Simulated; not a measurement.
For Ta2N (P-31m, No. 162; structure not from a measured cell), PBE-D3(BJ) (PAW) gives:

| Quantity | Result |
|---|---|
| equilibrium lattice constant a | 5.273 Å |
| c axis length | 4.921 Å |

**Question.** What does r²SCAN (PAW) give for the same quantities?

**Answer.** 
- lattice constant a: 5.291 Å (grows by 0.3 %)
- lattice parameter c: 4.931 Å (increases by 0.2 %)

Changes are worked out from the printed values.

Unless a cell is named, each level is at its own relaxed cell (PBE-D3(BJ) 13.16, r²SCAN 13.28 Å³/atom).

Levels without +SOC leave out spin–orbit coupling, which shifts energies and cells of such heavy elements.

Caveats: the relaxation could not lower the start's symmetry, so the cell can be a saddle point above a distorted one (PBE-D3(BJ), r²SCAN). The program's density-functional and Hartree–Fock values are scalar-relativistic unless marked +SOC, with PAW data made under PBE.
